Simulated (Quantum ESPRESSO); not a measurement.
Density of states of a sheet of ZrSe2 (3 atoms in the cell).

```yaml
crystal:
  lattice:
    - [3.81260, 0.00000, 0.00000]
    - [-1.90630, 3.30181, 0.00000]
    - [0.00000, 0.00000, 17.09987]
  atoms:
    - { symbol: Zr, position: [0.99638, 0.99635, 0.50044] }
    - { symbol: Se, position: [0.33396, 0.67003, 0.59069] }
    - { symbol: Se, position: [0.66965, 0.33362, 0.40887] }
```

Level of theory: PBE, PSlibrary PAW (PBE) pseudopotentials (plane waves; Quantum ESPRESSO 7.5).

SCF settings: ecutwfc = 55 Ry; ecutrho = 330 Ry; occupations = smearing; smearing = marzari-vanderbilt; degauss = 0.0073499 Ry; potentials = {Zr: Zr.pbe-spn-kjpaw_psl.1.0.0.UPF, Se: Se.pbe-n-kjpaw_psl.1.0.0.UPF}; K_POINTS = automatic 5 5 1 0 0 0; conv_thr = 1e-09 Ry; mixing_beta = 0.5. Keys of the DOS step: nscf.calculation = nscf; nscf.verbosity = high; nscf.occupations = tetrahedra; nscf.nbnd = 19; nscf.startingwfc = random; nscf.diago_thr_init = 1e-06; nscf.diagonalization = cg; nscf.K_POINTS = automatic 10 10 1 0 0 0; projwfc.x.filpdos = pdos; projwfc.x.DeltaE = 0.05 eV; projwfc.x.ngauss = 0; projwfc.x.degauss = 0.01 Ry.

The starting cell was generated: these elements placed on a structure prototype, without a prior relaxation; it need not be a known phase or ordering of this composition. Its atoms were displaced at random.

Total DOS (both spins), as means of the tabulated values in each energy bin; the zero is the program's Fermi level or highest filled level, and the curve is cut to this window:

| E (eV) | states/eV/cell |
|---|---|
| -7.80 | 0.00 |
| -7.40 | 0.00 |
| -7.00 | 0.00 |
| -6.60 | 0.00 |
| -6.20 | 0.00 |
| -5.80 | 0.00 |
| -5.40 | 0.00 |
| -5.00 | 0.00 |
| -4.60 | 0.25 |
| -4.20 | 1.34 |
| -3.80 | 2.57 |
| -3.40 | 5.29 |
| -3.00 | 1.86 |
| -2.60 | 6.18 |
| -2.20 | 3.92 |
| -1.80 | 1.66 |
| -1.40 | 3.29 |
| -1.00 | 2.73 |
| -0.60 | 1.45 |
| -0.20 | 0.18 |
| 0.20 | 0.02 |
| 0.60 | 0.79 |
| 1.00 | 2.15 |
| 1.40 | 2.42 |
| 1.80 | 1.67 |
| 2.20 | 3.18 |

The gap on the 10 × 10 × 1 mesh of the DOS step is 0.56 eV.
